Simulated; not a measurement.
Base system: P in the black-P type structure (space group Cmce, No. 64; layered, stacked along the Cartesian y axis).

```
P
1.0
    1.67496    -4.94909     0.00000
    1.67496     4.94909     0.00000
    0.00000     0.00000     3.82668
P
4
Cartesian
  1.67496  -3.84861   0.21746
  1.67496   3.84861   3.60922
  1.67496   1.10048   1.69588
  1.67496  -1.10048   2.13080
```

Cartesian axes are those of the cell as printed.

Computed with PBEsol-D3(BJ) (plane waves to 420 eV, PAW, no spin-orbit coupling). Relaxed at this level, the base shrinks from 4.38 to 3.83 Å along z and has overlapping bands, whereas real black phosphorus is a less dense semiconductor. The results hold for this collapsed, gapless cell.

It is then changed as follows: uniaxial strain ε_yy = +4.48 %, all other strain components held at zero; the atoms relax in the strained cell.

Question: How does this affect the energy relative to the base?

Answer: The energy rises by 9.7 meV/atom.

Question: How does this affect the largest internal atomic displacement?

Answer: The largest internal atomic displacement comes out as 0.041 Å.

Without a gap, meshes like the base's 15×15×12 leave anisotropic stresses uncertain by several tenths of a GPa, and small strain energies with them. Whether these cells are dynamically stable was not tested.

The program is an electronic-structure code.
